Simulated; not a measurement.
Take CaF2 in the fluorite structure (space group Fm-3m, No. 225; a = 5.421 Å) as the base.

Perturbation: cell and atoms relaxed at a pressure of 10 GPa.

Levels (PAW): PBEsol (420 eV, without spin-orbit coupling); PBEsol+SOC (420 eV, with spin-orbit coupling).

The geometry is relaxed with PBEsol.

| Quantity | Result |
|---|---|
| PBEsol band gap | 7.81 eV |
| PBEsol width of the top valence band | 0.92 eV |
| PBEsol smallest direct gap | 8.09 eV |
| PBEsol pressure | 9.99 GPa |

**Question.** How does going to PBEsol+SOC change the band gap, width of the top valence band, smallest direct gap and pressure?

**Answer.** The band gap stays 7.81 eV; the width of the top valence band decreases by 0.025 eV, from 0.92 eV to 0.89 eV; the smallest direct gap decreases by 0.02 eV to 8.07 eV; the pressure remains 9.99 GPa.

Single points use the geometry relaxed with PBEsol. The spin-orbit shifts are approximate. Load acts through the strain it causes; cell and atoms are relaxed under it. No phonon test of stability was made. No other phases were tried under pressure.
